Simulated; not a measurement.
TaSb2 (space group C2/m, No. 12; a structure from a computed database, its experimental status unchecked, with cell and atoms relaxed in PBEsol)

```yaml
crystal:
  lattice:
    - [5.11250, -1.81663, 0.00000]
    - [5.11250, 1.81663, 0.00000]
    - [-4.19067, 0.00000, 7.14269]
  atoms:
    - { symbol: Ta, position: [0.84933, 0.84933, 0.81174] }
    - { symbol: Ta, position: [0.15067, 0.15067, 0.18826] }
    - { symbol: Sb, position: [0.14799, 0.14799, 0.53451] }
    - { symbol: Sb, position: [0.85201, 0.85201, 0.46549] }
    - { symbol: Sb, position: [0.40520, 0.40520, 0.11372] }
    - { symbol: Sb, position: [0.59480, 0.59480, 0.88628] }
```

All numbers come from an electronic-structure code, PBEsol, PAW, cutoff 420 eV, no SOC. Γ-centred 14×14×7 mesh, Fermi–Dirac width 0.05 eV.

The volume per atom is 22.11 Å³. The density is 10.63 g/cm³. The band gap is zero and the total energy is -7541.092 eV/atom (σ→0; compares only within this code and set-up).

With Sb and Ta present, leaving out spin-orbit coupling can change the band edges. Stability against distortions was not tested. All final runs are without spin polarisation. The highest filled and lowest empty bands overlap by 0.31 eV at different k-points, which makes TaSb2 a semimetal.
